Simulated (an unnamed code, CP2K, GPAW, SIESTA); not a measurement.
## MoTe2 (P6_3/mmc, 6 atoms in the cell) computed with different codes at matched settings

Band-structure calculation.

```yaml
crystal:
  lattice:
    - [1.75824, -3.04536, 0.00000]
    - [1.75824, 3.04536, 0.00000]
    - [0.00000, 0.00000, 13.94604]
  atoms:
    - { symbol: Te, position: [0.33333, 0.66667, 0.87900] }
    - { symbol: Te, position: [0.66667, 0.33333, 0.37900] }
    - { symbol: Te, position: [0.66667, 0.33333, 0.12100] }
    - { symbol: Te, position: [0.33333, 0.66667, 0.62100] }
    - { symbol: Mo, position: [0.33333, 0.66667, 0.25000] }
    - { symbol: Mo, position: [0.66667, 0.33333, 0.75000] }
```

Shared settings, as the unnamed code writes them: kpoints.mp_grid.grid = 6 6 2; scf.occupations.method = fermi_dirac; scf.occupations.width = 0.05 eV. Potentials and cutoffs stand in the table.

```
code                                                                                                                      model  gap along the path (eV)  smallest direct gap (eV)       cutoff
------  -----------------------------------------------------------------------------------------------------------------------  -----------------------  ------------------------  -----------
unnamed                                                                                                  PBE, default PAW files                     0.72                      1.04      default
SIESTA  GGA PBE, numerical atomic orbitals DZP, PseudoDojo PBE standard norm-conserving potentials (rewritten from UPF to PSML)                     0.76                      1.01  grid 300 Ry
CP2K                                                    PBE, GPW, DZVP-MOLOPT-SR-GTH basis, GTH-PBE potentials (GTH_POTENTIALS)                     0.70                      1.04  grid 500 Ry
GPAW                                                                               PBE, GPAW PAW datasets PBE (gpaw-data 1.0.1)                     0.70                      1.03       550 eV
```

On the unnamed code's run: spin-orbit coupling is off.

The spread over the programs that give each value: gap along the path within 0.06 eV; smallest direct gap within 0.03 eV.

SIESTA and CP2K use small atom-centred bases, whose incompleteness enters pressures, forces and empty levels differently from a plane-wave cutoff.

The starting cell has typed, rounded lattice constants, without a prior relaxation at this level. Its lattice was rescaled by a random factor within 2.5 % of one.

Left out of this page: Quantum ESPRESSO, Elk and FLEUR (not drawn, or without a comparable value).

Keys are those of the unnamed code.
